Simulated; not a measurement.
Start of a relaxation of fcc Ir (1 1 1) on zinc-blende InP (1 1 1) (film strained to the substrate, started from cuts of the bulks and a machine-learned relaxation; slabs In12P12 and Ir35, which can lie off the formulas), prepared with a machine-learned potential:

```yaml
crystal:
  lattice:
    - [7.29948, 0.00000, -0.01018]
    - [3.64974, 6.32153, -0.00953]
    - [-1.86166, -3.17976, 25.66993]
  atoms:
    - { symbol: In, position: [0.67831, 0.82998, 0.12078] }
    - { symbol: In, position: [0.34082, 0.49978, 0.13137] }
    - { symbol: In, position: [0.00237, 0.17399, 0.13187] }
    - { symbol: In, position: [0.66697, 0.57068, 0.26415] }
    - { symbol: In, position: [0.33467, 0.23762, 0.26330] }
    - { symbol: In, position: [0.99807, 0.90553, 0.26336] }
    - { symbol: In, position: [0.66606, 0.30905, 0.39947] }
    - { symbol: In, position: [0.32920, 0.97786, 0.39790] }
    - { symbol: In, position: [0.99802, 0.63805, 0.39832] }
    - { symbol: In, position: [0.63285, 0.99629, 0.53197] }
    - { symbol: In, position: [0.31744, 0.70964, 0.53308] }
    - { symbol: In, position: [0.08777, 0.40307, 0.53308] }
    - { symbol: P, position: [0.52119, 0.75156, 0.03257] }
    - { symbol: P, position: [0.34837, 0.45220, 0.03056] }
    - { symbol: P, position: [0.00636, 0.14630, 0.03193] }
    - { symbol: P, position: [0.67069, 0.52657, 0.16392] }
    - { symbol: P, position: [0.34522, 0.17916, 0.16282] }
    - { symbol: P, position: [0.00125, 0.85216, 0.16229] }
    - { symbol: P, position: [0.66690, 0.25594, 0.29847] }
    - { symbol: P, position: [0.33227, 0.92246, 0.29737] }
    - { symbol: P, position: [0.00091, 0.58770, 0.29755] }
    - { symbol: P, position: [0.66465, 0.99093, 0.43232] }
    - { symbol: P, position: [0.33014, 0.65980, 0.43169] }
    - { symbol: P, position: [0.00063, 0.32600, 0.43487] }
    - { symbol: Ir, position: [0.92698, 0.39783, 0.62337] }
    - { symbol: Ir, position: [0.51068, 0.53410, 0.62130] }
    - { symbol: Ir, position: [0.07660, 0.68996, 0.61569] }
    - { symbol: Ir, position: [0.64522, 0.81782, 0.61865] }
    - { symbol: Ir, position: [0.21424, 0.98131, 0.62225] }
    - { symbol: Ir, position: [0.79216, 0.11457, 0.62138] }
    - { symbol: Ir, position: [0.36433, 0.25285, 0.61783] }
    - { symbol: Ir, position: [0.41616, 0.05748, 0.70455] }
    - { symbol: Ir, position: [0.98323, 0.20030, 0.70897] }
    - { symbol: Ir, position: [0.55201, 0.34263, 0.70598] }
    - { symbol: Ir, position: [0.12787, 0.48724, 0.70344] }
    - { symbol: Ir, position: [0.69273, 0.63570, 0.70774] }
    - { symbol: Ir, position: [0.26621, 0.77035, 0.70425] }
    - { symbol: Ir, position: [0.84225, 0.90823, 0.70273] }
    - { symbol: Ir, position: [0.89029, 0.72330, 0.79149] }
    - { symbol: Ir, position: [0.44964, 0.86808, 0.79207] }
    - { symbol: Ir, position: [0.02765, 0.00671, 0.79292] }
    - { symbol: Ir, position: [0.60258, 0.15165, 0.79257] }
    - { symbol: Ir, position: [0.17922, 0.29427, 0.79173] }
    - { symbol: Ir, position: [0.74008, 0.43667, 0.79285] }
    - { symbol: Ir, position: [0.31404, 0.58057, 0.79279] }
    - { symbol: Ir, position: [0.36287, 0.38695, 0.88092] }
    - { symbol: Ir, position: [0.93836, 0.52606, 0.87601] }
    - { symbol: Ir, position: [0.50821, 0.66731, 0.87900] }
    - { symbol: Ir, position: [0.08328, 0.81280, 0.88022] }
    - { symbol: Ir, position: [0.64606, 0.95462, 0.87570] }
    - { symbol: Ir, position: [0.21560, 0.10279, 0.87933] }
    - { symbol: Ir, position: [0.79321, 0.24057, 0.88042] }
    - { symbol: Ir, position: [0.83356, 0.04436, 0.96559] }
    - { symbol: Ir, position: [0.41571, 0.17836, 0.96468] }
    - { symbol: Ir, position: [0.98227, 0.34283, 0.96625] }
    - { symbol: Ir, position: [0.56134, 0.46961, 0.96752] }
    - { symbol: Ir, position: [0.11404, 0.62547, 0.96587] }
    - { symbol: Ir, position: [0.70012, 0.76073, 0.96355] }
    - { symbol: Ir, position: [0.26234, 0.91312, 0.96788] }
```

The numbers are results of PBE (plane waves to 420 eV, PAW), not measurements. Spin–orbit coupling is left out; the runs are not spin-polarised. Its k-point mesh 4×4×1, Fermi–Dirac width 0.05 eV.

Held fixed: cell quantities a, b, gamma; free forces relaxed under 0.04 eV/Å.

Question: What does it relax into, and how much energy is released?

Answer: The energy falls by 0.773 eV, and the end has space group P1.

```yaml
crystal:
  lattice:
    - [7.29932, 0.00000, -0.04941]
    - [3.64969, 6.32153, -0.02138]
    - [-1.99969, -3.14829, 25.60208]
  atoms:
    - { symbol: In, position: [0.63985, 0.83012, 0.13135] }
    - { symbol: In, position: [0.32247, 0.50007, 0.13123] }
    - { symbol: In, position: [0.98765, 0.16820, 0.13139] }
    - { symbol: In, position: [0.65938, 0.56291, 0.26730] }
    - { symbol: In, position: [0.32812, 0.23402, 0.26642] }
    - { symbol: In, position: [0.98672, 0.90112, 0.26277] }
    - { symbol: In, position: [0.66696, 0.29976, 0.40404] }
    - { symbol: In, position: [0.32954, 0.96688, 0.39775] }
    - { symbol: In, position: [0.99800, 0.63184, 0.39842] }
    - { symbol: In, position: [0.62125, 0.01587, 0.53254] }
    - { symbol: In, position: [0.29801, 0.70971, 0.53234] }
    - { symbol: In, position: [0.08432, 0.38689, 0.53174] }
    - { symbol: P, position: [0.55373, 0.75950, 0.03178] }
    - { symbol: P, position: [0.35354, 0.45170, 0.02999] }
    - { symbol: P, position: [0.01623, 0.14768, 0.03065] }
    - { symbol: P, position: [0.65631, 0.51167, 0.16688] }
    - { symbol: P, position: [0.32044, 0.18668, 0.16549] }
    - { symbol: P, position: [0.98019, 0.84838, 0.16059] }
    - { symbol: P, position: [0.66262, 0.24793, 0.30196] }
    - { symbol: P, position: [0.32328, 0.91548, 0.29714] }
    - { symbol: P, position: [0.99338, 0.58450, 0.29802] }
    - { symbol: P, position: [0.66440, 0.97840, 0.43405] }
    - { symbol: P, position: [0.32935, 0.65289, 0.43326] }
    - { symbol: P, position: [0.00648, 0.31706, 0.43450] }
    - { symbol: Ir, position: [0.92228, 0.40121, 0.62055] }
    - { symbol: Ir, position: [0.50820, 0.53954, 0.61925] }
    - { symbol: Ir, position: [0.07072, 0.68744, 0.61503] }
    - { symbol: Ir, position: [0.64414, 0.82393, 0.61808] }
    - { symbol: Ir, position: [0.21063, 0.97878, 0.61963] }
    - { symbol: Ir, position: [0.79039, 0.12025, 0.61967] }
    - { symbol: Ir, position: [0.36020, 0.25615, 0.61724] }
    - { symbol: Ir, position: [0.41127, 0.06171, 0.70376] }
    - { symbol: Ir, position: [0.98297, 0.20620, 0.70595] }
    - { symbol: Ir, position: [0.55218, 0.34769, 0.70465] }
    - { symbol: Ir, position: [0.12595, 0.49116, 0.70373] }
    - { symbol: Ir, position: [0.69520, 0.63698, 0.70558] }
    - { symbol: Ir, position: [0.26668, 0.77618, 0.70404] }
    - { symbol: Ir, position: [0.83986, 0.91730, 0.70337] }
    - { symbol: Ir, position: [0.89211, 0.72472, 0.79054] }
    - { symbol: Ir, position: [0.45918, 0.86797, 0.79135] }
    - { symbol: Ir, position: [0.03292, 0.01003, 0.79128] }
    - { symbol: Ir, position: [0.60666, 0.15398, 0.79161] }
    - { symbol: Ir, position: [0.17844, 0.29491, 0.79110] }
    - { symbol: Ir, position: [0.74864, 0.43833, 0.79180] }
    - { symbol: Ir, position: [0.31947, 0.58249, 0.79188] }
    - { symbol: Ir, position: [0.37175, 0.38692, 0.87715] }
    - { symbol: Ir, position: [0.94305, 0.52845, 0.87706] }
    - { symbol: Ir, position: [0.51381, 0.67267, 0.87802] }
    - { symbol: Ir, position: [0.08684, 0.81453, 0.87823] }
    - { symbol: Ir, position: [0.65525, 0.95818, 0.87662] }
    - { symbol: Ir, position: [0.22855, 0.10028, 0.87871] }
    - { symbol: Ir, position: [0.79711, 0.24626, 0.87876] }
    - { symbol: Ir, position: [0.85170, 0.04291, 0.96461] }
    - { symbol: Ir, position: [0.42969, 0.18744, 0.96340] }
    - { symbol: Ir, position: [0.99394, 0.33791, 0.96523] }
    - { symbol: Ir, position: [0.56919, 0.47952, 0.97282] }
    - { symbol: Ir, position: [0.13174, 0.62007, 0.96441] }
    - { symbol: Ir, position: [0.71832, 0.76387, 0.96304] }
    - { symbol: Ir, position: [0.28101, 0.91430, 0.97275] }
```
